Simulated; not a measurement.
HoFe2 (Fd-3m, No. 227), treated with LDA (plane waves, PAW).

Run with plane-wave cutoff 500 eV, 14×14×14 k mesh, Fermi–Dirac smearing 0.1 eV, spin-polarised start, scalar-relativistic PAW data made under PBE.

Cell (relaxed at this level):

```
Fe2Ho
1.0
    0.00000     3.45689     3.45689
    3.45689     0.00000     3.45689
    3.45689     3.45689     0.00000
Ho Fe
2 4
Cartesian
  1.72845   1.72845   1.72845
  0.00000   0.00000   0.00000
  2.59267   4.32111   2.59267
  4.32111   4.32111   4.32111
  4.32111   2.59267   2.59267
  2.59267   2.59267   4.32111
```

Give the computed magnetic moment (largest site, within a sphere).


- magnetic moment (largest site, within a sphere): 3.79 μB

The run finds no gap.

Note: the magnetic order was assumed, not searched for or taken from measurement; the 4f shell is treated without U or exact exchange, so its levels and filling can be wrong; the volume lies 15 % below that of the published cell.

Moments are spin moments.

Spin–orbit coupling is not included.

The computed numbers hold no vibrational or temperature effects.
